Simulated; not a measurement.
Consider a 20-atom cell of Ba(Zr,Hf)S3 started in the GdFeO3-type perovskite structure, site fractions Zr 0.500, Hf 0.500, short-range order +0.33 in the first shell of the mixed sites (0 is random, a negative value favours unlike neighbours), space group P2_1/c at the end, an ordered arrangement that its symmetry holds. Its start:

```yaml
crystal:
  lattice:
    - [0.00000, 0.00000, 7.05409]
    - [7.11260, 0.00083, 0.00000]
    - [0.00117, 10.03001, 0.00000]
  atoms:
    - { symbol: Ba, position: [0.01134, 0.04319, 0.25238] }
    - { symbol: Ba, position: [0.98866, 0.95681, 0.74762] }
    - { symbol: Ba, position: [0.51134, 0.45681, 0.74762] }
    - { symbol: Ba, position: [0.48866, 0.54319, 0.25238] }
    - { symbol: Zr, position: [0.50000, 0.00000, 0.00000] }
    - { symbol: Zr, position: [0.00000, 0.50000, 0.00000] }
    - { symbol: Hf, position: [0.00000, 0.50000, 0.50000] }
    - { symbol: Hf, position: [0.50000, 0.00000, 0.50000] }
    - { symbol: S, position: [0.56533, 0.99222, 0.25309] }
    - { symbol: S, position: [0.43467, 0.00778, 0.74691] }
    - { symbol: S, position: [0.06533, 0.50778, 0.74691] }
    - { symbol: S, position: [0.93467, 0.49222, 0.25309] }
    - { symbol: S, position: [0.79098, 0.21017, 0.96656] }
    - { symbol: S, position: [0.20902, 0.78983, 0.03344] }
    - { symbol: S, position: [0.29098, 0.28983, 0.03344] }
    - { symbol: S, position: [0.70902, 0.71017, 0.96656] }
    - { symbol: S, position: [0.71149, 0.71262, 0.53257] }
    - { symbol: S, position: [0.28851, 0.28738, 0.46743] }
    - { symbol: S, position: [0.21149, 0.78738, 0.46743] }
    - { symbol: S, position: [0.78851, 0.21262, 0.53257] }
```

Values marked by level come from PBE (plane waves to 420 eV, PAW); PBE with spin-orbit coupling (plane waves to 420 eV, PAW); HSE06 (plane waves to 420 eV, PAW). Geometries and values that name no level are of the first. Values not marked SOC have no spin–orbit coupling; PBE gaps are too small against experiment. Its k-point mesh 3×3×2, Fermi–Dirac width 0.01 eV. HSE06 ran on meshes of its own (2×2×2); its edges and gaps are taken over the mesh and over extra points off it, mostly where PBE has its edges.

Problem. Predict the alloy's volume, bond lengths and gap.

Solution. 
- volume per atom = 25.07 Å³
- Ba–S bonds = 3.300 Å on average, from 3.158 to 3.441 (32)
- Ba–Zr bonds = 4.346 Å on average, from 4.081 to 4.641 (16)
- Ba–Hf bonds = 4.341 Å on average, from 4.075 to 4.637 (16)
- S–Zr bonds = 2.555 Å on average, from 2.551 to 2.559 (12)
- PBE gap over the mesh and listed points off it = 1.14 eV
- HSE06 gap (2×2×2 mesh) = 1.93 eV
- PBE+SOC gap over the mesh and listed points off it = 1.07 eV
